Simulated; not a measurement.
fluorite-like CuAl2 (0 0 1) on silicon (0 0 1) (film strained to the substrate, faces as cut)

A periodic stack without vacuum, fluorite-like CuAl2 (0 0 1) on silicon (0 0 1) (film strained to the substrate, faces as cut): substrate slab Si12, film Al8Cu4, surface cells [[1, 0], [1, 1]] and [[1, 0], [1, 1]], film strained by -5.4 and -5.4 %, faces Si/Si and Al/Cu as cut (like faces can put a slab off its formula).

The start was prepared with a machine-learned potential, and the result is one local minimum, with the in-plane cell held and forces under 0.04 eV/Å; the film can end far from its bulk form.

Computed with PBE (plane waves to 420 eV, PAW). Scalar-relativistic, without spin–orbit coupling; the runs are not spin-polarised; PBE gaps are too small against experiment. Its k-point mesh 8×8×1, Fermi–Dirac width 0.05 eV.

| Item | Result |
|---|---|
| interface area | 15.0 Å² |
| period | 29.06 Å |
| gaps between the outermost planes at the two interfaces | 1.75 and 1.26 Å |
| Al–Si contacts across the interfaces within 1.22 times the sum of covalent radii | 4, mean 2.66 Å |
| Cu–Si contacts across the interfaces within 1.22 times the sum of covalent radii | 2, mean 2.31 Å |
| estimate of the barrier | withheld, since the two interfaces are unlike |
| slope of the mean potential energy in the substrate | -1.7 MV/cm × e |

```xyz
24
Lattice="3.8678 -0.0001 -0.0364 -0.0003 3.8677 -0.0400 -0.9267 -1.5940 29.0892" Properties=species:S:1:pos:R:3 pbc="T T T"
Si    -0.1120    -0.0069     2.0334
Si     1.8091    -0.0053     0.6714
Si     1.8435     1.9497     4.7383
Si    -0.1038     1.9401     3.3895
Si    -0.0643     0.0402     7.5116
Si     1.8567     0.0293     6.1258
Si     1.8938     2.0020    10.2084
Si    -0.0525     1.9879     8.8591
Si    -0.0198     0.0984    12.9781
Si     1.9026     0.0832    11.5957
Si     1.9969     2.0833    15.7107
Si     0.0451     2.0481    14.3267
Al     2.5381     0.1880    17.4726
Al     0.6362     2.1320    17.8661
Al     0.6983     2.1836    20.8426
Al     2.6327     0.2483    20.8382
Al     2.6685     0.2813    23.8785
Al     0.7348     2.2161    23.8621
Al     0.7712     2.2421    26.9665
Al     2.7105     0.3093    26.8782
Cu     2.6036     2.1626    19.2846
Cu     0.7176     0.2664    22.3688
Cu     2.6854     2.2295    25.3785
Cu     0.7964     0.3221    28.4787
```
